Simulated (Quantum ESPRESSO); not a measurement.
A zone-centre phonon calculation of BAs (F-43m, 2 atoms in the cell) with Quantum ESPRESSO.

Method: PBE, SSSP 1.1.2 precision (PBE) pseudopotentials (plane waves; Quantum ESPRESSO).

```
CELL_PARAMETERS angstrom
     -2.38283     0.00000     2.38283
      0.00000     2.38283     2.38283
     -2.38283     2.38283     0.00000
ATOMIC_POSITIONS crystal
  B  0.00000 0.00000 0.00000
  As 0.25000 0.25000 0.25000
```

Reference input (self-consistent single point, DFT, PBE, plane waves, SSSP 1.1.2 precision (PBE) pseudopotentials): ecutwfc = 50 Ry; ecutrho = 400 Ry; occupations = smearing; smearing = fermi-dirac; degauss = 0.00147 Ry; potentials = {B: B_pbe_v1.01.uspp.F.UPF, As: As.pbe-n-rrkjus_psl.0.2.UPF}; K_POINTS = automatic 9 9 9 0 0 0; conv_thr = 1e-10 Ry; mixing_beta = 0.4. This run's input differs from it in these lines:

```diff
@@ -15,8 +15,7 @@
  ecutrho = 400
- occupations = 'smearing'
- smearing = 'fermi-dirac'
- degauss = 0.00147
+ occupations = 'fixed'
+ nbnd = 10
 /
 &electrons
- conv_thr = 1.0d-10
+ conv_thr = 7.3e-07
  mixing_beta = 0.4
```

Step 2 (ph.x):

```fortran
phonons at the zone centre
&inputph
 prefix = 'bas'
 outdir = './tmp'
 tr2_ph = 1.0d-14
 fildyn = 'dyn.G'
 epsil = .true.
/
0.0 0.0 0.0
```

Step 3 (dynmat.x):

```fortran
&input
 fildyn = 'dyn.G'
 asr = 'crystal'
/
```

Output, abridged:

Output of step 1:

```
     Self-consistent Calculation

     iteration #  1     ecut=    50.00 Ry     beta= 0.40

     total energy              =     -24.68242026 Ry
     estimated scf accuracy    <       0.15349397 Ry

     iteration #  2     ecut=    50.00 Ry     beta= 0.40

     total energy              =     -24.69996166 Ry
     estimated scf accuracy    <       0.01223135 Ry

     iteration #  3     ecut=    50.00 Ry     beta= 0.40

     total energy              =     -24.70013749 Ry
     estimated scf accuracy    <       0.00268738 Ry

     iteration #  4     ecut=    50.00 Ry     beta= 0.40

     total energy              =     -24.70032312 Ry
     estimated scf accuracy    <       0.00003624 Ry

     iteration #  5     ecut=    50.00 Ry     beta= 0.40

     total energy              =     -24.70034270 Ry
     estimated scf accuracy    <       0.00000311 Ry

     iteration #  6     ecut=    50.00 Ry     beta= 0.40
     End of self-consistent calculation

     highest occupied, lowest unoccupied level (ev):     8.7450    9.9522

!    total energy              =     -24.70034341 Ry
     estimated scf accuracy    <       0.00000005 Ry

     convergence has been achieved in   6 iterations

     Forces acting on atoms (cartesian axes, Ry/au):

     atom    1 type  1   force =    -0.00000000   -0.00000000    0.00000000
     atom    2 type  2   force =    -0.00000000   -0.00000000   -0.00000000

     Total force =     0.000000     Total SCF correction =     0.000000

          total   stress  (Ry/bohr**3)                   (kbar)     P=       44.78
   0.00030438  -0.00000000  -0.00000000           44.78       -0.00       -0.00
  -0.00000000   0.00030438   0.00000000           -0.00       44.78        0.00
  -0.00000000   0.00000000   0.00030438           -0.00        0.00       44.78

   JOB DONE.
```

Output of step 2:

```
     Reading xml data from directory:

     ./tmp/bas.save/

     G-vector sticks info
     --------------------
     sticks:   dense  smooth     PW     G-vecs:    dense   smooth      PW
     Sum        1123     559    169                24693     8657    1471

     Reading collected, re-writing distributed wavefunctions in ./tmp/

     Number and degeneracy of irreps per q-point
       N         xq(1)         xq(2)         xq(3)   N irreps
       1   0.000000000   0.000000000   0.000000000       2
        3   3

     Calculation of q =    0.0000000   0.0000000   0.0000000

     phonons at the zone centre

     bravais-lattice index     =            2
     lattice parameter (alat)  =       9.0058  a.u.
     unit-cell volume          =     182.6021 (a.u.)^3
   [... lines left out ...]
     Pseudo is Ultrasoft + core correction, Zval =  5.0
     Using radial grid of 1209 points,  4 beta functions with:
     Q(r) pseudized with 0 coefficients

     Mode symmetry, T_d (-43m)  point group:

     Electric field:
     Dielectric constant
     Born effective charges as d Force / d E

     Atomic displacements:
     There are    2 irreducible representations

     Representation     1      3 modes -  To be done

     Representation     2      3 modes -  To be done

     Alpha used in Ewald sum =   2.8000
     Electric Fields Calculation

      iter #   1   av.it.:   6.2
      thresh= 1.000E-02 alpha_mix =  0.700 |ddv_scf|^2 =  2.767E-08

      iter #   2   av.it.:  12.0
      thresh= 1.663E-05 alpha_mix =  0.700 |ddv_scf|^2 =  9.231E-10

   [... 2 blocks of this kind left out ...]

      iter #   5   av.it.:  11.8
      thresh= 7.299E-08 alpha_mix =  0.700 |ddv_scf|^2 =  1.000E-15

     End of electric fields calculation
          Dielectric constant in cartesian axis

          (       9.995050284       0.000000000       0.000000000 )
          (       0.000000000       9.995050284      -0.000000000 )
          (       0.000000000      -0.000000000       9.995050284 )

          Effective charges (d Force / dE) in cartesian axis without acoustic sum rule applied (asr)

           atom    1  B     Mean Z*:       -0.52636
      Ex  (       -0.52636       -0.00000        0.00000 )
      Ey  (       -0.00000       -0.52636       -0.00000 )
      Ez  (       -0.00000       -0.00000       -0.52636 )
           atom    2  As    Mean Z*:        0.47979
      Ex  (        0.47979        0.00000       -0.00000 )
      Ey  (        0.00000        0.47979        0.00000 )
      Ez  (        0.00000        0.00000        0.47979 )

          Effective charges Sum: Mean:       -0.04657
   [... lines left out ...]
     freq (    3) =      -0.289256 [THz] =      -9.648549 [cm-1]
     freq (    4) =      21.118789 [THz] =     704.446967 [cm-1]
     freq (    5) =      21.118789 [THz] =     704.446967 [cm-1]
     freq (    6) =      21.118789 [THz] =     704.446967 [cm-1]
 **************************************************************************

     Mode symmetry, T_d (-43m)  point group:

     freq (   1-   3) =         -9.6  [cm-1]   --> T_2  G_15 P_4   I+R
     freq (   4-   6) =        704.4  [cm-1]   --> T_2  G_15 P_4   I+R
   JOB DONE.
```

Output of step 3:

```
     diagonalizing the dynamical matrix ...

 q =      0.00000000     0.00000000     0.00000000
 **************************************************************************
     freq (    1) =      -0.000000 [THz] =      -0.000002 [cm-1]
 ( -0.039310   0.000000     0.193747   0.000000    -0.678909   0.000000   )
 ( -0.039310   0.000000     0.193747   0.000000    -0.678909   0.000000   )
     freq (    2) =       0.000000 [THz] =       0.000008 [cm-1]
 ( -0.289602   0.000000     0.615698   0.000000     0.192476   0.000000   )
 ( -0.289602   0.000000     0.615698   0.000000     0.192476   0.000000   )
     freq (    3) =       0.000000 [THz] =       0.000010 [cm-1]
 ( -0.643883   0.000000    -0.288753   0.000000    -0.045123   0.000000   )
 ( -0.643883   0.000000    -0.288753   0.000000    -0.045123   0.000000   )
     freq (    4) =      21.125481 [THz] =     704.670208 [cm-1]
 ( -0.000000   0.000000    -0.989751   0.000000     0.000000   0.000000   )
 ( -0.000000   0.000000     0.142805   0.000000     0.000000   0.000000   )
     freq (    5) =      21.125481 [THz] =     704.670208 [cm-1]
 (  0.000000   0.000000     0.000000   0.000000     0.989751   0.000000   )

     Polarizability (A^3 units)
     multiply by 0.250103 for Clausius-Mossotti correction
        19.368808    0.000000    0.000000
         0.000000   19.368808   -0.000000
         0.000000   -0.000000   19.368808

     IR activities are in (D/A)^2/amu units

# mode   [cm-1]    [THz]      IR
    1     -0.00   -0.0000    0.0000
    2      0.00    0.0000    0.0000
    3      0.00    0.0000    0.0000
    4    704.67   21.1255    0.6181
    5    704.67   21.1255    0.6181
    6    704.67   21.1255    0.6181

   JOB DONE.
```

The run converged in 6 iterations. 

Summary of the result:
```
Property                                                                                                   Value
----------------------------------------------------------------------------------------  ----------------------
Free energy E − TS                                                                                  -336.0653 eV
Top of the valence band (on the code's own zero)                                                         8.74 eV
Gap on the k-point mesh                                                                                  1.21 eV
Pressure                                                                                                4.48 GPa
Zone-centre frequencies (cm⁻¹; negative means imaginary)                                  0, 0, 0, 705, 705, 705
ε∞ at this k-point mesh, which may be far from converged in small-gap cells (xx, yy, zz)     10.00, 10.00, 10.00
Born charges at this mesh (mean of the diagonal, sum rule imposed, e)                           B -0.50, As 0.50
```

The starting cell has typed, rounded lattice constants, without a prior relaxation at this level. Its lattice was rescaled by up to half a per cent. With a pressure of about 4 GPa the cell is away from its equilibrium volume at this level. The frequencies listed for the zone centre hold no LO-TO term.
